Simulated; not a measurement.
Starting geometry of a relaxation of a model of amorphous Si24O51Al2, as a machine-learned potential (CHGNet) left it. It is a model cell: composition and starting density were chosen by hand, and all elements were melted together.

```yaml
crystal:
  lattice:
    - [10.45876, 0.00000, 0.00000]
    - [0.00000, 10.45876, 0.00000]
    - [0.00000, 0.00000, 10.45876]
  atoms:
    - { symbol: Si, position: [0.32978, 0.08649, 0.64946] }
    - { symbol: Si, position: [0.78448, 0.81628, 0.70119] }
    - { symbol: Si, position: [0.55778, 0.32276, 0.14045] }
    - { symbol: Si, position: [0.07502, 0.19239, 0.92422] }
    - { symbol: Si, position: [0.68337, 0.13453, 0.34520] }
    - { symbol: Si, position: [0.88018, 0.55757, 0.71741] }
    - { symbol: Si, position: [0.33819, 0.85645, 0.45948] }
    - { symbol: Si, position: [0.19424, 0.01362, 0.24032] }
    - { symbol: Si, position: [0.55457, 0.72069, 0.57125] }
    - { symbol: Si, position: [0.58627, 0.72560, 0.05083] }
    - { symbol: Si, position: [0.59643, 0.22504, 0.61393] }
    - { symbol: Si, position: [0.89570, 0.82539, 0.43155] }
    - { symbol: Si, position: [0.14083, 0.50573, 0.78420] }
    - { symbol: Si, position: [0.76538, 0.93102, 0.94739] }
    - { symbol: Si, position: [0.03528, 0.91933, 0.03756] }
    - { symbol: Si, position: [0.40182, 0.66038, 0.82499] }
    - { symbol: Si, position: [0.71467, 0.48226, 0.48559] }
    - { symbol: Si, position: [0.93725, 0.43710, 0.96815] }
    - { symbol: Si, position: [0.21237, 0.88320, 0.80471] }
    - { symbol: Si, position: [0.61317, 0.17636, 0.91169] }
    - { symbol: Si, position: [0.34460, 0.18348, 0.03184] }
    - { symbol: Si, position: [0.96817, 0.12336, 0.39631] }
    - { symbol: Si, position: [0.08848, 0.23510, 0.64114] }
    - { symbol: Si, position: [0.73923, 0.52393, 0.18410] }
    - { symbol: O, position: [0.03714, 0.17011, 0.77349] }
    - { symbol: O, position: [0.88977, 0.80399, 0.59008] }
    - { symbol: O, position: [0.25859, 0.73177, 0.49753] }
    - { symbol: O, position: [0.11808, 0.85093, 0.92619] }
    - { symbol: O, position: [0.94087, 0.97492, 0.42982] }
    - { symbol: O, position: [0.28945, 0.93798, 0.33784] }
    - { symbol: O, position: [0.33977, 0.80025, 0.83921] }
    - { symbol: O, position: [0.28570, 0.55399, 0.80541] }
    - { symbol: O, position: [0.40528, 0.30092, 0.11620] }
    - { symbol: O, position: [0.07442, 0.50772, 0.92687] }
    - { symbol: O, position: [0.88324, 0.88345, 0.03857] }
    - { symbol: O, position: [0.62928, 0.36685, 0.55108] }
    - { symbol: O, position: [0.71773, 0.66040, 0.11167] }
    - { symbol: O, position: [0.71577, 0.07527, 0.97035] }
    - { symbol: O, position: [0.97497, 0.29054, 0.98801] }
    - { symbol: O, position: [0.49150, 0.79812, 0.44118] }
    - { symbol: O, position: [0.21245, 0.16319, 0.58344] }
    - { symbol: O, position: [0.27388, 0.02923, 0.78632] }
    - { symbol: O, position: [0.86220, 0.47179, 0.09978] }
    - { symbol: O, position: [0.46303, 0.13176, 0.93919] }
    - { symbol: O, position: [0.13187, 0.37976, 0.69161] }
    - { symbol: O, position: [0.60567, 0.24460, 0.26590] }
    - { symbol: O, position: [0.86075, 0.45235, 0.83068] }
    - { symbol: O, position: [0.63177, 0.00251, 0.28918] }
    - { symbol: O, position: [0.01602, 0.72843, 0.41450] }
    - { symbol: O, position: [0.49591, 0.63891, 0.94984] }
    - { symbol: O, position: [0.10029, 0.12145, 0.30879] }
    - { symbol: O, position: [0.65148, 0.20796, 0.76144] }
    - { symbol: O, position: [0.44511, 0.19170, 0.63936] }
    - { symbol: O, position: [0.51825, 0.78074, 0.17814] }
    - { symbol: O, position: [0.81633, 0.93006, 0.79859] }
    - { symbol: O, position: [0.47165, 0.65609, 0.68420] }
    - { symbol: O, position: [0.64278, 0.83708, 0.95677] }
    - { symbol: O, position: [0.62351, 0.60659, 0.49675] }
    - { symbol: O, position: [0.76879, 0.48787, 0.33708] }
    - { symbol: O, position: [0.83945, 0.50207, 0.57910] }
    - { symbol: O, position: [0.13307, 0.84704, 0.67952] }
    - { symbol: O, position: [0.10335, 0.90208, 0.17628] }
    - { symbol: O, position: [0.83673, 0.17119, 0.32548] }
    - { symbol: O, position: [0.63431, 0.29980, 0.00449] }
    - { symbol: O, position: [0.22456, 0.23757, 0.94563] }
    - { symbol: O, position: [0.98609, 0.21887, 0.52306] }
    - { symbol: O, position: [0.64386, 0.83000, 0.63634] }
    - { symbol: O, position: [0.59208, 0.47020, 0.16870] }
    - { symbol: O, position: [0.28819, 0.07833, 0.13291] }
    - { symbol: O, position: [0.04310, 0.06921, 0.00639] }
    - { symbol: O, position: [0.65401, 0.13187, 0.50229] }
    - { symbol: O, position: [0.37129, 0.96017, 0.57047] }
    - { symbol: O, position: [0.03909, 0.60231, 0.69566] }
    - { symbol: O, position: [0.79719, 0.67688, 0.77170] }
    - { symbol: O, position: [0.76288, 0.79421, 0.36127] }
    - { symbol: Al, position: [0.61014, 0.84109, 0.30562] }
    - { symbol: Al, position: [0.10034, 0.73333, 0.56255] }
```

The numbers are results of PBE, scalar-relativistic without spin-orbit coupling (plane waves to 420 eV, PAW), not measurements. Sampling: the zone centre alone; Fermi-Dirac width 0.02 eV; no spin polarisation. The cell may change its volume and shape.

Bonds are counted up to Si-Si 2.60 Å, Si-O 1.92 Å, Si-Al 2.55 Å, O-O 1.58 Å, O-Al 2.24 Å, Al-Al 2.66 Å. Two cations that share two anions don't count as bonded, nor two that share one unless they lie closer than Si-Si 2.38 Å, Si-Al 2.48 Å, Al-Al 2.59 Å.

**Question.** What does the relaxation do?

**Answer.** The energy falls by 30 meV/atom in 24 steps, and the largest force component goes from 0.28 to 0.025 eV/Å. The calculation finished and met its thresholds. The volume changes by +3.1 %, to 1179.5 Å³ (the energy change holds a step of up to some meV/atom where a fresh plane-wave basis is taken at the new cell). Stress components of up to 0.1 GPa stay. Mean coordination at one set of cut-offs (metal atoms count anions alone where O, N, F or Cl are present): Si 4.00 to 4.00, O 2.04 to 2.06, Al 4.00 to 4.50.

**Question.** Which 12 atoms move most, and how (Å, apart from the cell's own change and a common shift)?

**Answer.** 
| atom | dx | dy | dz |
|---|---|---|---|
| O38 | -0.39 | -0.32 | -0.73 |
| O28 | -0.40 | 0.68 | -0.07 |
| O56 | -0.21 | 0.73 | 0.21 |
| O64 | 0.33 | -0.67 | 0.20 |
| O31 | -0.62 | -0.16 | 0.39 |
| O71 | 0.59 | 0.36 | 0.17 |
| O33 | 0.25 | -0.58 | 0.32 |
| O53 | 0.36 | -0.51 | -0.15 |
| O51 | 0.40 | -0.36 | 0.26 |
| O70 | -0.29 | 0.36 | 0.38 |
| O35 | -0.38 | 0.44 | 0.05 |
| O30 | 0.05 | -0.44 | -0.36 |
